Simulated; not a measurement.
Hexagonal diamond (lonsdaleite, C) under load (space group P6_3/mmc), r2SCAN, rigid bands. Condition of this run: hydrostatic pressure of -11 GPa (compression positive) (the target of the relaxation). Band gap 3.67 eV, N_c = 1.19e19 cm⁻³ and N_v = 1.81e19 cm⁻³ at 300 K, conductivity masses along x (a = (2.52, 0.00, 0.00) Å; b = (-1.26, 2.18, 0.00) Å; c = (0.00, 0.00, 4.20) Å) of 0.468 mₑ (electrons) and 0.445 mₑ (holes). Take k_BT = 0.02585 eV.

Q: What thermal injection velocity √(2k_BT/πm) limits a ballistic channel along the direction named?

A: 7.86e6 cm/s for electrons and 8.07e6 cm/s for holes, a ratio of √(m_h/m_e) = 0.975, for dilute carriers.

Q: Find the intrinsic carrier density and the intrinsic Fermi level.

A: n_i = √(N_c N_v) exp(−E_g/2k_BT) = 1.47e19 × exp(−70.98) = 2.2e-12 cm⁻³. The level lies (k_BT/2) ln(N_v/N_c) = 5 meV from mid-gap (positive towards the conduction band). Each 0.1 eV added to the gap lowers n_i by a factor of 6.9.

Q: What built-in voltage has an abrupt junction with N_A = 1e17 and N_D = 1e18 cm⁻³, all dopants ionised?

A: V_bi = E_g/e − (k_BT/e) ln(N_c N_v/(N_A N_D)) = 3.67 − 0.02585 × 7.68 = 3.47 V, for the computed gap.

Rigid bands with the computed gap; masses take one relaxation time for all states. Spin-orbit coupling is left out. Geometry: cell and atoms relaxed with PBEsol.
